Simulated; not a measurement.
Si on monolayer 1H MoS2, one in a 3x3 cell, energies for each (79.0 Å²). Energies are against bulk silicon, per atom (not a free Si atom), without zero-point or thermal terms; each row is named by its start.

Host crystal: monolayer 1H MoS2, with a band gap (PBE, scalar-relativistic without spin-orbit coupling).

Computed with PBE (plane waves to 420 eV, PAW).

Model: 28-atom slab, 2x2x1 mesh, Fermi-Dirac 0.01 eV, dipole correction, 1 atoms held, the rest relaxed; each run with such symmetry as its start has; spin-polarised, no spin-orbit, no U, no dispersion correction.

A negative adsorption energy means that the adsorbate is more stable on the surface than in its reference. Starts that drift may end in the same place. Heights count from the host atoms within 0.3 Å of the top one.

```json
[
 {"starting site": "top S", "E_ads (eV)": "3.22", "height (Å)": "2.19", "nearest host atom (Å)": "S 2.18", "bonded to": "S", "change of the vacuum step (eV)": "-0.14", "lateral drift (Å)": "0.0", "moment (μB)": "2.0"},
 {"starting site": "over Mo at depth 1.6 Å", "E_ads (eV)": "3.18", "height (Å)": "1.67", "nearest host atom (Å)": "S 2.26", "bonded to": "2 S", "change of the vacuum step (eV)": "-0.28", "lateral drift (Å)": "0.8", "moment (μB)": "0.0"},
 {"starting site": "hollow S-S-S", "E_ads (eV)": "3.22", "height (Å)": "2.19", "nearest host atom (Å)": "S 2.18", "bonded to": "S", "change of the vacuum step (eV)": "-0.14", "lateral drift (Å)": "1.8", "moment (μB)": "2.0"},
 {"starting site": "bridge S-S (span 3.2 Å)", "E_ads (eV)": "3.18", "height (Å)": "1.67", "nearest host atom (Å)": "S 2.26", "bonded to": "2 S", "change of the vacuum step (eV)": "-0.28", "lateral drift (Å)": "0.1", "moment (μB)": "0.0"}
]
```
